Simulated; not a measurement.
A set of related cells and their work function (top / bottom face where they differ).

Cell A: a slab of CoSi2 (Fm-3m) cut along (111), 10 atoms, hexagonal cell of 3.79 Å (12.4 Å²), symmetry P-3m1, 9.2 Å thick under 16 Å of vacuum, in-plane vectors held at the crystal's; planes from bottom to top: Co | Si × 2 | Co | Si × 2 | Co | Si × 2 | Co; all atoms within 0.5 Å of the crystal's sites, so no reconstruction; spin state with PBE: no moments, k-point mesh 9×9×1.
```
Co2Si3
1.0
    3.79036     0.00000     0.00000
    1.89518     3.28255     0.00000
    0.00000     0.00000    25.28446
Co Si
4 6
Direct
  0.66667   0.66667   0.31844
  0.00000   0.00000   0.43790
  0.33333   0.33333   0.56210
  0.66667   0.66667   0.68156
  0.00000   0.00000   0.34505
  0.33333   0.33333   0.47014
  0.66667   0.66667   0.40602
  0.66667   0.66667   0.59398
  0.00000   0.00000   0.52986
  0.33333   0.33333   0.65495
```

Cell B: a slab of CoSi2 (Fm-3m) cut along (111), 12 atoms, hexagonal cell of 3.79 Å (12.4 Å²), symmetry P-3m1, 10.6 Å thick under 16 Å of vacuum, in-plane vectors held at the crystal's; planes from bottom to top: (Si | Co | Si) × 4; all atoms within 0.5 Å of the crystal's sites, so no reconstruction; spin state with PBE: no moments, k-point mesh 9×9×1.
```yaml
crystal:
  lattice:
    - [3.79036, 0.00000, 0.00000]
    - [1.89518, 3.28255, 0.00000]
    - [0.00000, 0.00000, 26.83187]
  atoms:
    - { symbol: Co, position: [0.66667, 0.66667, 0.32809] }
    - { symbol: Co, position: [0.00000, 0.00000, 0.44308] }
    - { symbol: Co, position: [0.33333, 0.33333, 0.55692] }
    - { symbol: Co, position: [0.66667, 0.66667, 0.67191] }
    - { symbol: Si, position: [0.00000, 0.00000, 0.35629] }
    - { symbol: Si, position: [0.33333, 0.33333, 0.30323] }
    - { symbol: Si, position: [0.33333, 0.33333, 0.47048] }
    - { symbol: Si, position: [0.66667, 0.66667, 0.41370] }
    - { symbol: Si, position: [0.66667, 0.66667, 0.58630] }
    - { symbol: Si, position: [0.00000, 0.00000, 0.52952] }
    - { symbol: Si, position: [0.00000, 0.00000, 0.69677] }
    - { symbol: Si, position: [0.33333, 0.33333, 0.64371] }
```

Cell C: a slab of CoSi2 (Fm-3m) cut along (111), 16 atoms, hexagonal cell of 3.79 Å (12.4 Å²), symmetry P-3m1, 16.3 Å thick under 15 Å of vacuum, in-plane vectors held at the crystal's; planes from bottom to top: Si × 3 | Co | Si × 2 | Co | Si × 2 | Co | Si × 2 | Co | Si × 3; all atoms within 0.5 Å of the crystal's sites, but on both faces the Co plane between the two outermost Si planes is missing, so this is a Si-rich surface and not a plain cut of the crystal; spin state with PBE: no moments, k-point mesh 9×9×1.
```
CoSi3
1.0
    3.79036     0.00000     0.00000
    1.89518     3.28255     0.00000
    0.00000     0.00000    31.63446
Co Si
4 12
Direct
  0.66667   0.66667   0.35191
  0.00000   0.00000   0.45087
  0.33333   0.33333   0.54913
  0.66667   0.66667   0.64809
  0.00000   0.00000   0.37820
  0.33333   0.33333   0.33028
  0.33333   0.33333   0.47582
  0.66667   0.66667   0.42613
  0.66667   0.66667   0.57387
  0.00000   0.00000   0.52418
  0.00000   0.00000   0.66972
  0.33333   0.33333   0.62180
  0.66667   0.66667   0.72390
  0.33333   0.33333   0.75691
  0.66667   0.66667   0.27610
  0.00000   0.00000   0.24309
```

All numbers come from an electronic-structure code, plane waves with PAW, its PAW set soft_1, cutoff 420 eV. The structures are at rest with PBE, within the held lattices. Neutral cells; Fermi-Dirac smearing of at most 0.05 eV in the solids, energies taken to zero width. Cells are local rest points, mostly with their start's symmetry. Values are for these cell sizes. A dispersion term ran beside these levels; it doesn't touch the electrons. Vacuum level less Fermi level; the slabs are metallic.

### Question
Predict the work function (top / bottom face where they differ) (eV) of each cell with PBE.

### Answer
```csv
cell,PBE
A,4.34
B,5.01
C,5.21
```

With PBE the top face's value is lowest for A and highest for C.
